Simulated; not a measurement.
What isotropic strain +0.50 % does to Mg2Sn

Take Mg2Sn (space group Fm-3m, No. 225; a = 6.664 Å; relaxed with 0.1 eV smearing) as the base.

The change: every lattice vector is stretched by 0.50 %, atoms relaxed at fixed cell.

Method: LDA, no SOC. Settings: 15×15×15 k-points, 0.1 eV Fermi–Dirac smearing.

| quantity | base | changed | shift |
|---|---|---|---|
| volume per atom | 24.66 Å³ | 25.03 Å³ | +0.37 Å³ |
| space group | Fm-3m (No. 225) | Fm-3m (No. 225) | – |
| energy relative to the base (free energy F) | 0 meV/atom | +0.8 meV/atom | +0.8 meV/atom |
| pressure | 0.0 GPa | -0.7 GPa | -0.7 GPa |
| band gap | zero | zero | – |

Final structure:

```yaml
crystal:
  lattice:
    - [0.00000, 3.34858, 3.34858]
    - [3.34858, 0.00000, 3.34858]
    - [3.34858, 3.34858, 0.00000]
  atoms:
    - { symbol: Mg, position: [0.25000, 0.25000, 0.25000] }
    - { symbol: Mg, position: [0.75000, 0.75000, 0.75000] }
    - { symbol: Sn, position: [0.00000, 0.00000, 0.00000] }
```

No phonon test of stability was made.
